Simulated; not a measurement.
# Cl on the (100) surface of germanium (p(2x2) alternately buckled dimers; a constructed slab, bottom: dihydride, held), one in a cell of 66 Å², started at the site 'bridge Ge-Ge (span 4.1 Å)'

The numbers are results of PBE (plane waves to 420 eV, PAW), not measurements.

Set-up: 41 atoms, 11.3 Å thick at the start with caps and adatoms under the adsorbate (thin: gaps and levels are the slab's own); mesh 3x3x1; 0.01 eV smearing; dipole correction on; 24 atoms held, the rest relaxed; no symmetry held; spin-polarised, no spin-orbit, no U, no dispersion correction. The slab shows no gap over 0.04 eV on its mesh. The starting moment vanished. At the end it is bonded to Ge. In PBE it is, or lies within 0.03 eV of, the lowest of the starts that converged.

```
Item                                                                                                                                                              Result
--------------------------------------------------------------------------------------  --------------------------------------------------------------------------------
adsorption energy against ½ Cl2(g)                                                                                                                              -1.79 eV
work function of the top face                                                                                                                                    5.51 eV
change of the work function                                                                                                                                      0.97 eV
change of the step from the bottom to the top vacuum level, against the clean slab                                                                               0.88 eV
energy released by relaxation                                                                                                                                    1.64 eV
height of the binding atom over the mean of the host atoms within 0.3 Å of the top one                                                                           1.474 Å
nearest host atoms of the binding atom                                                                                          Ge at 2.23 Å, Ge at 3.84 Å, Ge at 3.86 Å
largest move of a host atom                                                                                                                                       0.46 Å
caution                                                                                 the clean host was not checked against rearrangement in a larger or rattled cell
note                                                                                                     in the relaxation the adsorbate left its starting site by 2.3 Å
cost                                                                                                                                       very roughly 100 core-minutes
```

A negative adsorption energy means that the adsorbate is more stable on the surface than in its reference.
